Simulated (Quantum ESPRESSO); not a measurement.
Quantum ESPRESSO run on ZnO (P6_3mc, 8 atoms in the cell): self-consistent single point.

Method: PBEsol, GBRV 1.5 ultrasoft (PBESOL) pseudopotentials (plane waves; Quantum ESPRESSO 7.5).

```xyz
8
Lattice="3.1029 0.0000 0.0000 -1.5514 2.6872 0.0000 0.0000 0.0000 10.1580" Properties=species:S:1:pos:R:3 pbc="T T T"
Zn     0.0000     0.0000     0.0000
Zn     0.0000     0.0000     5.0790
Zn     1.5514     0.8957     7.6203
Zn     0.0000     1.7914     2.5413
O      0.0000     0.0000     8.2499
O      0.0000     0.0000     3.1709
O      1.5514     0.8957     5.7219
O      0.0000     1.7914     0.6429
```

Reference input (self-consistent single point, DFT, PBEsol, plane waves, GBRV 1.5 ultrasoft (PBESOL) pseudopotentials): ecutwfc = 50 Ry; ecutrho = 250 Ry; occupations = smearing; smearing = fd; degauss = 0.0073499 Ry; potentials = {Zn: zn_pbesol_v1.uspp.F.UPF, O: o_pbesol_v1.2.uspp.F.UPF}; K_POINTS = automatic 8 8 3 0 0 0; conv_thr = 1e-10 Ry; mixing_beta = 0.3. This run's input differs from it in these lines:

```diff
@@ -13,4 +13,4 @@
     ntyp = 2,
-    ecutwfc = 50,
-    ecutrho = 250,
+    ecutwfc = 35,
+    ecutrho = 175,
     occupations = 'smearing',
```

Output (repeated stretches shortened):

```
     Self-consistent Calculation

     iteration #  1     ecut=    35.00 Ry     beta= 0.30

---- Real-time Memory Report at c_bands before calling an iterative solver
           116 MiB given to the printing process from OS
            64 MiB allocation reported by mallinfo(arena+hblkhd)
------------------

     total energy              =   -1973.83717315 Ry
     estimated scf accuracy    <       1.56120192 Ry

     iteration #  2     ecut=    35.00 Ry     beta= 0.30

---- Real-time Memory Report at c_bands before calling an iterative solver
           192 MiB given to the printing process from OS
   [... lines left out ...]

---- Real-time Memory Report at c_bands before calling an iterative solver
           196 MiB given to the printing process from OS
           106 MiB allocation reported by mallinfo(arena+hblkhd)
------------------

     total energy              =   -1974.08307220 Ry
     estimated scf accuracy    <          1.7E-10 Ry

     iteration # 12     ecut=    35.00 Ry     beta= 0.30

---- Real-time Memory Report at c_bands before calling an iterative solver
           196 MiB given to the printing process from OS
           106 MiB allocation reported by mallinfo(arena+hblkhd)
------------------
     End of self-consistent calculation

     the Fermi energy is    11.2640 ev

!    total energy              =   -1974.08307223 Ry
     estimated scf accuracy    <          1.9E-11 Ry
     smearing contrib. (-TS)   =      -0.00005016 Ry
     internal energy E=F+TS    =   -1974.08302207 Ry

     convergence has been achieved in  12 iterations

     Forces acting on atoms (cartesian axes, Ry/au):

     atom    1 type  1   force =     0.00000000    0.00000000   -0.00147998
     atom    2 type  1   force =     0.00000000    0.00000000   -0.00147998
     atom    3 type  1   force =     0.00000000    0.00000000    0.00018695
     atom    4 type  1   force =    -0.00000000   -0.00000000    0.00018695
     atom    5 type  2   force =     0.00000000    0.00000000    0.00455249
   [... lines left out ...]

     Total force =     0.008194     Total SCF correction =     0.000024

          total   stress  (Ry/bohr**3)                   (kbar)     P=      140.11
   0.00097142  -0.00000000   0.00000000          142.90       -0.00        0.00
  -0.00000000   0.00097142   0.00000000           -0.00      142.90        0.00
  -0.00000000  -0.00000000   0.00091460           -0.00       -0.00      134.54

   JOB DONE.
```

The run converged in 12 iterations. Against the reference run the free energy rises by 40.3 meV/atom, the pressure goes from 19.87 to 14.01 GPa, the largest force hardly changes (0.116 to 0.117 eV/Å) and the gap on the mesh hardly changes (0.802 to 0.806 eV).

The starting cell was generated: these elements placed on a structure prototype, without a prior relaxation; it need not be a known phase or ordering of this composition. Its lattice was rescaled by a random factor within 2.5 % of one. At the lowered cutoff the pressure carries the error of an incomplete plane-wave basis.

Cost on one core of a shared machine: roughly 60 s.
